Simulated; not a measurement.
C_Zr+V_O (metastable tetragonal ZrO2 host)

These are PBE, PAW (plane waves to 420 eV) values and carry that method's errors. The supercell holds 96 host sites (2×2×2 repeats of the unit cell), with a 2×2×2 shifted k-point sampling for the final energies. Sites at the start: the Zr site; O 2.08 Å away. Charged cells carry a point-charge image correction with potential alignment at far atoms. Dielectric constants: PBE linear response of the host. Finite-size and sampling errors can reach tenths of an eV here.  Spin–orbit coupling is left out. Each state is the lowest found from its start.

Formation energies E_f are given with the Fermi level at the valence-band maximum. Chemical conditions: O-rich (Δμ(O) = 0.00 eV, Δμ(Zr) = -10.15 eV, Δμ(C) = -4.05 eV, bounded by CO2 (Pa-3); only phases computed here count, gases as isolated molecules at 0 K); Zr-rich (Δμ(O) = -5.08 eV, Δμ(Zr) = 0.00 eV, Δμ(C) = -1.72 eV, bounded by ZrC (Fm-3m); only phases computed here count, gases as isolated molecules at 0 K). Reference phases: C: graphite, O: O2 molecule in a box, Zr: hcp Zr.

In at least one state atoms left their starting sites on relaxation (a large move, or an atom on the emptied site), so the name describes the start.

| charge | moment (μB) | largest move off a lattice site (Å) | image correction with alignment (eV) | E_f, O-rich (eV) | E_f, Zr-rich (eV) |
|---|---|---|---|---|---|
| +2 | not spin-polarised | 1.43 | -0.81 | -0.18 | 2.56 |
| +1 | 1.0 | 0.73 | -0.40 | 3.82 | 6.56 |
| 0 | not spin-polarised | 0.82 | 0.00 | 6.35 | 9.09 |

Transition levels above the valence-band maximum: ε(+1/0) = 2.53 eV. On the lower envelope of the bound states, inside the gap: (+2/0) at 3.27 eV.

Flagged in the runs: a host whose relaxation on this sampling wasn't shown to rest, a strain field that reaches the edge of the cell.

All states together cost very roughly 4 core-hours.
